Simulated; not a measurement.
## Response to strain in B

Base system: B (space group R-3m, No. 166; a = 4.898 Å, c = 12.545 Å (hexagonal axes)). Axes: x lies along a and z along c of the hexagonal cell.

Strains are applied to the cell and any free atomic positions relax; under stress the whole cell relaxes.

Computed with PBE/PAW, no SOC, earlier PAW set.

Candidates:
(a) isotropic strain −5.61 %
(b) uniaxial stress, 2 GPa compression along z
(c) strain tensor (xx, yy, zz, yz, xz, xy) = (+0.17, +1.70, −1.11, +0.23, +0.15, +0.08) %

For the base:

| Property | Value |
|---|---|
| Smallest direct gap | 1.85 eV |

**Question.** Order them by smallest direct gap, lowest first.

**Answer.** (a) isotropic strain −5.61 % (1.07 eV), (b) uniaxial stress, 2 GPa compression along z (1.86 eV), (c) strain tensor (xx, yy, zz, yz, xz, xy) = (+0.17, +1.70, −1.11, +0.23, +0.15, +0.08) % (2.08 eV)

Stability under load was not tested beyond the relaxation.
